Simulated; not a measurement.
A structure of (Hf,Ta)O(O,N) alloy cell Hf7TaNO15 (polar orthorhombic (Pca2_1) start) off equilibrium:

```yaml
crystal:
  lattice:
    - [5.25982, 5.04338, 5.07839]
    - [-5.26637, 5.04829, -5.07648]
    - [-5.26831, 5.05021, 5.08041]
  atoms:
    - { symbol: Hf, position: [0.15352, 0.52082, 0.59913] }
    - { symbol: Hf, position: [0.14838, 0.01061, 0.10279] }
    - { symbol: Hf, position: [0.64862, 0.51427, 0.10202] }
    - { symbol: Hf, position: [0.64828, 0.01572, 0.60339] }
    - { symbol: Hf, position: [0.84846, 0.49661, 0.38903] }
    - { symbol: Hf, position: [0.85365, 0.99950, 0.88407] }
    - { symbol: Hf, position: [0.35042, 0.49861, 0.88544] }
    - { symbol: Hf, position: [0.35162, 0.99085, 0.38528] }
    - { symbol: Ta, position: [0.38091, 0.26153, 0.63915] }
    - { symbol: Hf, position: [0.36839, 0.76331, 0.14170] }
    - { symbol: Hf, position: [0.86580, 0.26491, 0.13406] }
    - { symbol: Hf, position: [0.86288, 0.76302, 0.63797] }
    - { symbol: Hf, position: [0.62873, 0.74877, 0.35302] }
    - { symbol: Hf, position: [0.63574, 0.24474, 0.85036] }
    - { symbol: Hf, position: [0.13031, 0.74652, 0.85644] }
    - { symbol: Ta, position: [0.13601, 0.24571, 0.35131] }
    - { symbol: O, position: [0.21310, 0.33526, 0.50001] }
    - { symbol: O, position: [0.21670, 0.84112, 0.00980] }
    - { symbol: O, position: [0.71743, 0.34475, 0.00801] }
    - { symbol: O, position: [0.71279, 0.83924, 0.51161] }
    - { symbol: O, position: [0.78385, 0.52542, 0.62705] }
    - { symbol: O, position: [0.79552, 0.02784, 0.12106] }
    - { symbol: O, position: [0.27883, 0.51535, 0.13495] }
    - { symbol: O, position: [0.28331, 0.03517, 0.62085] }
    - { symbol: O, position: [0.11158, 0.09567, 0.86692] }
    - { symbol: O, position: [0.09687, 0.58804, 0.37690] }
    - { symbol: O, position: [0.60359, 0.09915, 0.37189] }
    - { symbol: O, position: [0.59983, 0.59622, 0.87525] }
    - { symbol: O, position: [0.89775, 0.77093, 0.26118] }
    - { symbol: O, position: [0.90104, 0.27407, 0.75980] }
    - { symbol: O, position: [0.39703, 0.77470, 0.75806] }
    - { symbol: O, position: [0.39209, 0.27733, 0.24806] }
    - { symbol: O, position: [0.58257, 0.48033, 0.38237] }
    - { symbol: O, position: [0.60035, 0.98298, 0.88110] }
    - { symbol: O, position: [0.09893, 0.48822, 0.88040] }
    - { symbol: O, position: [0.09674, 0.99141, 0.38088] }
    - { symbol: O, position: [0.40191, 0.27358, 0.86093] }
    - { symbol: N, position: [0.40122, 0.77462, 0.36482] }
    - { symbol: O, position: [0.91216, 0.27169, 0.35663] }
    - { symbol: O, position: [0.90264, 0.77517, 0.86163] }
    - { symbol: N, position: [0.60352, 0.23451, 0.61499] }
    - { symbol: O, position: [0.62006, 0.73790, 0.10946] }
    - { symbol: O, position: [0.12106, 0.23825, 0.11137] }
    - { symbol: O, position: [0.11173, 0.73814, 0.61542] }
    - { symbol: O, position: [0.37811, 0.50609, 0.63443] }
    - { symbol: O, position: [0.38291, 0.02550, 0.12703] }
    - { symbol: O, position: [0.88222, 0.52253, 0.13260] }
    - { symbol: O, position: [0.89086, 0.02933, 0.62335] }
```

Level of theory: PBE (plane waves to 420 eV, PAW). No spin–orbit coupling; the runs are not spin-polarised. Its k-point mesh 3×3×3, Fermi–Dirac width 0.01 eV.

Question: What forces act on the atoms (eV/Å, in the order given), and what is the pressure?

Answer: 
```csv
atom,Fx,Fy,Fz
Hf1,0.291,0.373,-0.204
Hf2,-0.111,-0.067,-0.006
Hf3,-0.144,0.047,0.205
Hf4,-0.189,0.294,-0.037
Hf5,-0.190,-0.296,0.195
Hf6,-0.018,-0.007,0.117
Hf7,0.032,-0.180,0.082
Hf8,0.280,-0.137,0.190
Ta9,0.414,0.163,0.311
Hf10,-0.254,0.338,0.323
Hf11,0.068,0.062,0.200
Hf12,0.140,0.065,0.089
Hf13,-0.365,-0.424,-0.101
Hf14,0.027,-0.358,-0.102
Hf15,-0.057,0.044,0.045
Ta16,-0.131,0.305,0.149
O17,0.111,-0.152,0.088
O18,0.001,-0.070,-0.098
O19,-0.044,0.026,-0.044
O20,-0.017,0.039,0.038
O21,-0.044,0.182,-0.067
O22,0.001,-0.029,-0.103
O23,0.025,-0.118,0.058
O24,-0.043,0.073,-0.043
O25,0.139,0.111,-0.132
O26,-0.033,-0.158,-0.059
O27,0.033,0.027,-0.103
O28,0.045,0.000,-0.063
O29,0.058,0.128,-0.095
O30,-0.007,-0.055,-0.025
O31,-0.024,0.000,0.006
O32,-0.095,-0.021,-0.003
O33,-0.051,-0.091,0.074
O34,0.031,-0.041,-0.003
O35,-0.089,-0.038,-0.050
O36,-0.137,0.017,-0.184
O37,0.083,0.101,-0.117
N38,0.139,0.054,-0.034
O39,0.055,0.118,0.094
O40,-0.012,-0.015,-0.046
N41,-0.030,-0.194,-0.169
O42,0.156,-0.025,-0.106
O43,-0.026,-0.111,0.023
O44,-0.010,-0.126,-0.041
O45,-0.035,-0.043,0.139
O46,-0.062,0.041,-0.117
O47,0.024,0.042,-0.142
O48,0.066,0.109,-0.133
```

Pressure: 1.82 GPa.
